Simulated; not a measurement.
# BaO: Be on a Ba site, symmetric start

Start from a 16-atom supercell of BaO in the rock salt structure (space group Fm-3m, No. 225; a = 5.544 Å) at its relaxed geometry.

Modification: a neutral Be on a Ba site, symmetric start, atoms relaxed at fixed cell.

Level of theory: r2SCAN (PAW; 500 eV plane waves; no SOC). Γ-centred 4×4×4 mesh, Fermi–Dirac width 0.01 eV.

```json
[
 {"quantity": "pressure", "base": "0.0 GPa", "changed": "-4.8 GPa", "shift": "-4.8 GPa"},
 {"quantity": "largest displacement of a host atom from its site in the perfect cell", "base": "–", "changed": "0.09 Å", "shift": "–"},
 {"quantity": "mean distance from the defect site to its nearest host atoms", "base": "2.77 Å", "changed": "2.69 Å", "shift": "-0.086 Å"}
]
```

Final structure:

```
Ba7BeO8
1.0
    0.00000     5.54400     5.54400
    5.54400     0.00000     5.54400
    5.54400     5.54400     0.00000
O Be Ba
8 1 7
Direct
  0.00000   0.00000   0.00000
  0.00778   0.00778   0.49222
  0.00778   0.49222   0.00778
  0.00778   0.49222   0.49222
  0.49222   0.00778   0.00778
  0.49222   0.00778   0.49222
  0.49222   0.49222   0.00778
  0.50000   0.50000   0.50000
  0.25000   0.25000   0.25000
  0.25000   0.25000   0.75000
  0.25000   0.75000   0.25000
  0.25000   0.75000   0.75000
  0.75000   0.25000   0.25000
  0.75000   0.25000   0.75000
  0.75000   0.75000   0.25000
  0.75000   0.75000   0.75000
```

Other magnetic orders, which the real material may have, were not ruled out. In so small a cell the defect repeats every few ångströms: this is an ordered compound, not a dilute defect. The defect started on the symmetric site and kept its symmetry, so it may sit on a saddle. Starting moments died away, wholly or in part, for Be on a Ba site; another magnetic solution may exist. The defect cell is spin-polarised and ends with 0.0 μB.
